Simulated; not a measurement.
# Effect of Nb → Y on Nb

The reference is Nb in the bcc (W type) structure (space group Im-3m, No. 229; a = 3.310 Å).

Perturbation: full substitution Nb → Y; the structure is relaxed again.

Method: PBE (PAW, scalar-relativistic without spin-orbit coupling), earlier PAW set. Γ-centred 16×16×16 mesh, Fermi–Dirac width 0.05 eV, for the changed cell.

```tsv
quantity	base	changed	shift
volume per atom	18.13 Å³	33.00 Å³	+14.87 Å³
density	8.51 g/cm³	4.47 g/cm³	-4.04 g/cm³
lattice parameter a	3.310 Å	4.041 Å	+0.7317 Å
space group	Im-3m (No. 229)	Im-3m (No. 229)	–
shortest interatomic distance	2.866 Å	3.500 Å	+0.634 Å
band gap	zero	zero	–
```

Cost of the whole job for the changed cell (relaxation, final SCF and bands): very roughly 22 core-seconds.

Stability against distortions was not tested. As relaxed here, Y is a hypothetical phase, not in the database extracts checked. The final runs are not spin-polarised. Y has a high density of states at the Fermi level and may be magnetic at this level.
